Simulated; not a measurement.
**By hand: formation energy of CuAuC2 (R-3m) from the elements**

Consider the formation energy of CuAuC2 (R-3m) from the elements. Reaction: 2 C (graphite) + Au (fcc) + Cu (fcc) → CuAuC2 (R-3m). The sign is products less reactants. The value is per atom of the solid.

CuAuC2 (R-3m), 4 atoms in the cell; this is a structure built by hand that this text hasn't matched to a measured one; spin state with PBE: run without spin. Conventional cell: a = b = 3.1403 Å, c = 14.9944 Å, α = β = 90.00°, γ = 120.00°.

Method: PAW, neutral cells at 0 K with nuclei at rest, on structures from PBE+D3(BJ). The program runs with its default PAW set. Other levels take these structures. The lattices are those relaxed with PBE+D3(BJ), so at other levels the solids can be strained, which adds to the spread. Spin-orbit coupling is left out.

Total energies of the cells in eV, at zero smearing width. They compare only within one column; the weights balance every element.

| cell | atoms | weight | PBE+D3(BJ) | LDA |
|---|---|---|---|---|
| CuAuC2 (R-3m) | 4 | +2 | -20270.27451 | -19899.11121 |
| C (graphite) | 4 | −1 | -1004.33912 | -971.91362 |
| Au (fcc) | 1 | −2 | -13149.97201 | -12864.93899 |
| Cu (fcc) | 1 | −2 | -6625.76761 | -6555.71271 |

PBE+D3(BJ): 2 × (-20270.27451) − (-1004.33912) − 2 × (-13149.97201) − 2 × (-6625.76761) = 15.269 eV; dividing by 8 atoms gives 1.91 eV/atom.

LDA: 2 × (-19899.11121) − (-971.91362) − 2 × (-12864.93899) − 2 × (-6555.71271) = 14.995 eV; dividing by 8 atoms gives 1.87 eV/atom.

What follows from the PBE+D3(BJ) value: A formula unit of CuAuC2 has 4 atoms, so it forms with 1.9087 × 4 = 7.635 eV, or 736.7 kJ/mol at 96.485 kJ/mol per eV.
